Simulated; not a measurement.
## Si, element substitutions

Start from Si in the diamond structure (space group Fd-3m, No. 227; a = 5.434 Å).

Each row replaces one element on all its sites; cell and atoms are relaxed.

The values are results of PBEsol (PAW, no SOC), earlier PAW set, not measurements.

```json
[
 {"variant": "base", "density": "2.33 g/cm³", "shortest interatomic distance": "2.353 Å"},
 {"variant": "Si → Os", "density": "15.18 g/cm³", "shortest interatomic distance": "2.382 Å"},
 {"variant": "Si → Mo", "density": "[?]", "shortest interatomic distance": "[?]"},
 {"variant": "Si → P", "density": "2.65 g/cm³", "shortest interatomic distance": "2.327 Å"},
 {"variant": "Si → Te", "density": "4.81 g/cm³", "shortest interatomic distance": "3.058 Å"}
]
```

Problem. Complete the table.

Solution. 
- Si → Mo, density: 7.22 g/cm³
- Si → Mo, shortest interatomic distance: 2.430 Å

No phonon test of stability was made. As relaxed here, Os, Mo, P and Te are hypothetical phases, not in the database extracts checked. All final runs are without spin polarisation.
